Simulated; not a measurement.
```xyz
7
Lattice="3.5102 0.0000 0.0000 -1.7551 3.0399 0.0000 0.0000 0.0000 29.3600" Properties=species:S:1:pos:R:3 pbc="T T T"
Te     1.7551     1.0133     8.8695
W      0.0000     2.0266    10.6936
Te     1.7551     1.0133    12.5147
S      0.0000     0.0000    15.7751
Ga     0.0000     2.0266    16.9042
Ga     0.0000     2.0266    19.3507
S      0.0000     0.0000    20.4822
```

Values marked by level come from PBE+D3(BJ) (plane waves to 420 eV, PAW); PBE+D3(BJ) with spin-orbit coupling (plane waves to 420 eV, PAW); HSE06 (plane waves to 420 eV, PAW). Geometries and values that name no level are of the first. Values not marked SOC have no spin–orbit coupling. Its k-point mesh 9×9×1, Fermi–Dirac width 0.01 eV. HSE06 ran on meshes of its own (9×9×1); its edges and gaps are taken over the mesh and over extra points off it, mostly where PBE has its edges. A dipole correction is on.

Task: Name the layers and their stacking, and give its binding, gap and band alignment.

Result: GaS (1×1) on WTe2 (1×1), started at antiparallel, shifted by (2/3,1/3) (WTe2 trigonal-prismatic (1H), a metastable form; facing atoms over hollows or bridges; layers strained to one cell).
The step of the vacuum level across the stack (top less bottom) comes out as +0.04 eV, the in-plane strain of GaS against the same sheet relaxed alone is -2.3 % and the interaction energy of the frozen layers comes out as -24.4 meV/Å². The interaction energy without the D3 term at this geometry comes out as +5.8 meV/Å², the PBE gap over the mesh and listed points off it is 0.94 eV, indirect (lowest direct gap 1.01 eV) and the valence and conduction edges under the vacuum level of the lower face is 4.64 and 3.70 eV. The HSE06 gap at the same geometry comes out as 1.32 eV and the PBE+SOC gap at the same geometry is 0.68 eV. The valence and conduction offsets, upper less lower, from the shift of the potential inside the sheets is -1.72 and -0.19 eV, the pair of offsets from the separate layers' vacuum levels comes out as -1.74 and -0.21 eV and the alignment comes out as type II (staggered).
